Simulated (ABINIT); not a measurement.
**Several settings converged on P (Cm, 4 atoms in the cell)**

```yaml
crystal:
  lattice:
    - [1.64672, -5.21380, 0.00000]
    - [1.64672, 5.21380, 0.00000]
    - [0.00000, 0.00000, 4.35810]
  atoms:
    - { symbol: P, position: [0.10170, 0.89830, 0.93087] }
    - { symbol: P, position: [0.39830, 0.60170, 0.41940] }
    - { symbol: P, position: [0.60170, 0.39830, 0.58060] }
    - { symbol: P, position: [0.89830, 0.10170, 0.08060] }
```

Base method: PBE, norm-conserving pseudopotentials (PseudoDojo nc-sr-05 PBE standard) (plane waves; ABINIT).

Base settings: pseudos = [P.upf]; ecut = 22 Ha; occopt = 3; tsmear = 0.05 eV; ngkpt = 3 3 2; nshiftk = 1; shiftk = 0 0 0; potentials = PseudoDojo nc-sr-05 PBE standard; nband = 15; kptopt = 1.

The count of work is k-points × plane waves × bands × iterations; it is no time. 

**The cutoff for other potential files**

Level: DFT, PBE, plane waves, norm-conserving pseudopotentials (PseudoDojo nc-sr-05 PBE stringent).

In this ladder: potentials = PseudoDojo nc-sr-05 PBE stringent.

The second cell is the first with its lattice scaled by 0.98.

The mesh stays at the base's, so the ladder's end is converged at best in this setting alone.

Only quantities that move along the ladder and can be compared are tabulated; the gap is left out on so coarse a mesh.

```csv
ecut,free energy less the last step's (meV/atom),energy of the compressed cell less the first (meV/atom),pressure (GPa),largest difference of a force vector from the last step's (eV/Å),count of work / last
9.9 Ha,148.03,43.34,-0.86,0.014,0.098
12 Ha,41.89,46.99,2.12,0.039,0.13
15 Ha,5.19,44.91,3.43,0.009,0.18
19 Ha,0.67,44.40,3.63,0.001,0.29
22 Ha,0.31,44.32,3.64,0.000,0.32
26 Ha,0.25,44.32,3.65,0.000,0.46
33 Ha,0.11,44.31,3.64,0.000,0.65
44 Ha,0.00,44.30,3.64,0.000,1.0
```

State of the free energy at the end of the ladder: still drifting one way, by 0.25 meV/atom over the last two steps, so the last step is no safe reference.

Coarsest ecut that holds the energy of the compressed cell less the first within 0.5 meV/atom of the last step, with all finer ones: 19 Ha, at 0.29 of the last step's count of work; the step before is off by 0.61 meV/atom.

Coarsest ecut that holds the forces within 0.02 eV/Å of the last step, with all finer ones: 15 Ha, at 0.18 of the last step's count of work; the step before is off by 0.039 eV/Å.

The energy difference between the two cells stays within 1 meV/atom of the last step's from 15 Ha on, the total only from 19 Ha on: much of the error is common to both cells and cancels.

At the lowest cutoff the pressure lies 4.5 GPa under the last step's, the usual sign of Pulay stress in an incomplete plane-wave basis.

**The cutoff for other potential files**

Level: DFT, PBE, plane waves, PAW (JTH v2.0 PBE PAW).

In this ladder: pseudos = [P.GGA_PBE-JTH.xml]; potentials = JTH v2.0 PBE PAW; pawxcdev = 0. Moved along: pawecutdg.

The second cell is the first with its lattice scaled by 0.98.

The mesh stays at the base's, so the ladder's end is converged at best in this setting alone.

Only quantities that move along the ladder and can be compared are tabulated; the gap is left out on so coarse a mesh.

| ecut | free energy less the last step's (meV/atom) | energy of the compressed cell less the first (meV/atom) | pressure (GPa) | largest difference of a force vector from the last step's (eV/Å) | count of work / last |
|---|---|---|---|---|---|
| 9.5 Ha | 70.62 | 52.15 | 3.93 | 0.135 | 0.11 |
| 12 Ha | 42.10 | 48.79 | 3.53 | 0.082 | 0.15 |
| 15 Ha | 20.09 | 45.54 | 3.35 | 0.032 | 0.22 |
| 18 Ha | 8.64 | 44.84 | 3.44 | 0.021 | 0.28 |
| 21 Ha | 3.71 | 44.03 | 3.48 | 0.008 | 0.33 |
| 25 Ha | 1.48 | 43.65 | 3.49 | 0.001 | 0.46 |
| 32 Ha | 0.28 | 43.57 | 3.52 | 0.001 | 0.67 |
| 42 Ha | 0.00 | 43.57 | 3.53 | 0.000 | 1.0 |

Coarsest ecut that holds the pressure within 0.2 GPa of the last step, with all finer ones: 12 Ha, at 0.15 of the last step's count of work; the step before is off by 0.41 GPa.

Coarsest ecut that holds the free energy within 1 meV/atom of the last step, with all finer ones: 32 Ha; the step before is off by 1.5 meV/atom.

Coarsest ecut that holds the forces within 0.005 eV/Å of the last step, with all finer ones: 25 Ha; the step before is off by 0.008 eV/Å.

The energy difference between the two cells stays within 1 meV/atom of the last step's from 21 Ha on, the total only from 32 Ha on: much of the error is common to both cells and cancels.

On the base run: the starting cell has typed, rounded lattice constants, without a prior relaxation at this level. Its lattice was rescaled by up to half a per cent. One atom was moved a little off its site on purpose. In the base run, with a pressure of about 4 GPa the cell is away from its equilibrium volume at this level. The mesh is very coarse (it stands for a supercell whose shortest vector is 9 Å): a converged loop gives no converged values here.
